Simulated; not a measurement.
# (Al,Ga)N: AlGaN2

A 32-atom cell of (Al,Ga)N started in the zinc blende structure, site fractions Al 0.500, Ga 0.500, short-range order -0.08 in the first shell of the mixed sites (0 is random, a negative value favours unlike neighbours), space group P1 at the end.

The mixing enthalpy is taken against the end members in the zinc blende type (which need not be the stable form of AlN and GaN), relaxed in the same cell and mesh.

Calculation: PBE (plane waves to 420 eV, PAW). Spin–orbit coupling is left out; PBE gaps are too small against experiment. Its k-point mesh 3×3×3, Fermi–Dirac width 0.01 eV.

- volume per atom: 11.20 Å³
- Al–N bonds: 1.909 Å on average, from 1.898 to 1.916 (32)
- Ga–N bonds: 1.968 Å on average, from 1.954 to 1.983 (32)
- mixing enthalpy per site of the mixed sublattice: 5 meV
- departure of the mean lattice parameter from Vegard's line: under 0.15 %, inside the noise of the relaxations
- PBE gap over the mesh and listed points off it: 2.63 eV

```
CELL_PARAMETERS angstrom
     -4.47212     4.47638     4.47647
      4.47200    -4.47621     4.47618
      4.47221     4.47630    -4.47630
ATOMIC_POSITIONS crystal
  Al 0.99975 0.24998 0.74989
  Ga 0.99822 0.49813 0.49979
  Al 0.00014 0.75177 0.24870
  Ga 0.24999 0.00346 0.74987
  Al 0.00164 0.99989 0.00148
  Al 0.25162 0.24860 0.49992
  Ga 0.25002 0.49805 0.24838
  Ga 0.50159 0.74828 0.75003
  Ga 0.24841 0.75002 0.00187
  Al 0.50005 0.00308 0.50011
  Al 0.49862 0.24995 0.25131
  Al 0.74859 0.49859 0.75015
  Al 0.49999 0.49873 0.99855
  Ga 0.75010 0.74992 0.49999
  Ga 0.75148 0.00005 0.25166
  Ga 0.74978 0.25151 0.99832
  N  0.25039 0.49373 0.99308
  N  0.25054 0.75176 0.75109
  N  0.24958 0.99955 0.49297
  N  0.50056 0.25655 0.00790
  N  0.24960 0.24329 0.25081
  N  0.49953 0.49146 0.74910
  N  0.49936 0.75705 0.49898
  N  0.75719 0.00173 0.00107
  N  0.50062 0.00628 0.25582
  N  0.75049 0.25049 0.74292
  N  0.74265 0.49372 0.50097
  N  0.99141 0.74856 0.99813
  N  0.74956 0.74271 0.24326
  N  0.99937 0.00634 0.75684
  N  0.00844 0.24954 0.50691
  N  0.00070 0.50723 0.25015
```
